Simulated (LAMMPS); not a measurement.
System: a melt made from SiO2 (stishovite, a high-pressure form), 576 atoms, at 3000 K and 0 GPa, brought to that temperature within a few picoseconds.

All values are model results, not measurements: classical MD, Buckingham potential of van Beest, Kramer and van Santen, Phys. Rev. Lett. 64, 1955 (1990), used with rigid ions (no shells), PPPM sums, short-range terms cut at 10 Å, modified for these runs by an r^-4 repulsive force inside the short-range force's maximum (LAMMPS).

```yaml
state_found: slow or partial motion within 42 ps, no clear phase
density: 2.603 ± 0.004 g/cm³
volume_per_atom: 12.78 ± 0.02 Å³
enthalpy_per_atom: -18.481 ± 0.003 eV (zero: the model's partially charged ions at rest, far apart; not a cohesive energy)
first peak of g(r), O-Si: 1.61 Å, height 9.2
coordination number of O by Si: 2.03 (counted to 2.30 Å)
coordination number of Si by O: 4.06 (counted to 2.30 Å)
most common O-Si-O angle: in the 3° bin centred on 106.5° (mean of all 109°)
most common Si-O-Si angle: in the 3° bin centred on 142.5° (mean of all 143°)
mean_frequency_of_the_velocity_spectrum: 17.7 THz
cost: around 13 core-minutes (rough)
```

Potential: van Beest, Kramer and van Santen, Phys. Rev. Lett. 64, 1955 (1990); partial charges.

States go by the mean squared displacement: a species diffuses where it passes 1.5 Å², still rises and gives D over 1e-6 cm²/s; a crystal has left its structure where atoms lie 0.35 Å off their sites on average or a cubic box changes its shape by 3 %.

The ± values are statistical; the model's systematic error is not in them, nor is the melt's incomplete equilibration: in the 42 ps at fixed volume that followed the run at 0 GPa, the pressure averaged 0.56 GPa.
